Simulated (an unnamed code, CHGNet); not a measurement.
## C axis length of SiS₂ (I-42d, No. 122, 6 atoms in the cell; start COD 1528804; the formula has other measured phases) at several levels of theory

No measured value is used here.

```tsv
level (code)	value (Å)
CHGNet 0.3.0	8.854
LDA (unnamed code)	8.618
PBE (unnamed code)	8.717
PBEsol (unnamed code)	8.607
PBE-D3(BJ) (unnamed code)	8.762
r²SCAN (unnamed code)	8.699
r²SCAN+rVV10 (unnamed code)	8.728
```

At every level the cell keeps the start's symmetry (I-42d), so it can be a saddle point above a distorted one. The length is that of the conventional body-centred cell (12 atoms). Cutoffs differ between the levels. The unnamed code's density-functional and Hartree–Fock values are scalar-relativistic unless marked +SOC, with PAW data made under PBE.

Machine-learned potentials (CHGNet 0.3.0) are trained on DFT data: a solid inside that data is no test of them.

The unnamed code is a quantum-chemistry and plane-wave program.
